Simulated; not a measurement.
Start from Na2S in the anti-fluorite structure (space group Fm-3m, No. 225; a = 6.501 Å). Axes: x, y, z lie along the cube axes.

Computed with PBEsol (PAW, scalar-relativistic without spin-orbit coupling).

Perturbation: every lattice vector is stretched by 1.00 %; the atoms relax in the strained cell.

### Question
Predict the stress tensor and what it implies for the stiffness.

### Answer
Stress of the strained cell less that of the base (GPa, compression positive):
```
  -0.83    0.00    0.00
   0.00   -0.83    0.00
   0.00    0.00   -0.83
```

Then B = −ΔP/(ΔV/V₀) with ΔV/V₀ = 0.0303 gives secant stiffness values (nonlinear terms included at this strain): B ≈ 27 GPa.

No phonon test of stability was made.
